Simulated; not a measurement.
Here is the system:

End structure of the (100) surface of rock-salt TiN, Zr on all Ti sites of the top plane (bottom of the slab: a bare face, its two planes held):

```yaml
crystal:
  lattice:
    - [3.00301, 0.00000, 0.00000]
    - [0.00000, 3.00301, 0.00000]
    - [0.00000, 0.00000, 27.00000]
  atoms:
    - { symbol: N, position: [0.00000, 0.00000, 0.30172] }
    - { symbol: Ti, position: [0.50000, 0.50000, 0.30172] }
    - { symbol: N, position: [0.50000, 0.50000, 0.38036] }
    - { symbol: Ti, position: [0.00000, 0.00000, 0.38036] }
    - { symbol: N, position: [0.00000, 0.00000, 0.45945] }
    - { symbol: Ti, position: [0.50000, 0.50000, 0.45841] }
    - { symbol: N, position: [0.50000, 0.50000, 0.53653] }
    - { symbol: Ti, position: [0.00000, 0.00000, 0.53876] }
    - { symbol: N, position: [0.00000, 0.00000, 0.61702] }
    - { symbol: Ti, position: [0.50000, 0.50000, 0.61341] }
    - { symbol: N, position: [0.50000, 0.50000, 0.70669] }
    - { symbol: Zr, position: [0.00000, 0.00000, 0.69631] }
```

Set-up: 12 atoms, 10.9 Å thick at the start with caps and adatoms (thin: gaps and levels are the slab's own); mesh 12x12x1; 0.1 eV smearing; dipole correction on; single point; on the structure that PBE left under its start's symmetry; no spin, no spin-orbit, no U. In PBE it is, or lies within 0.01 eV a 1x1 cell of, the lowest of the 2 structures of its composition computed so far; subsurface sites and larger cells were not tried.

Task: What is the computed work function of the top face (r2SCAN, at the PBE geometry)?

Result: 2.34 eV
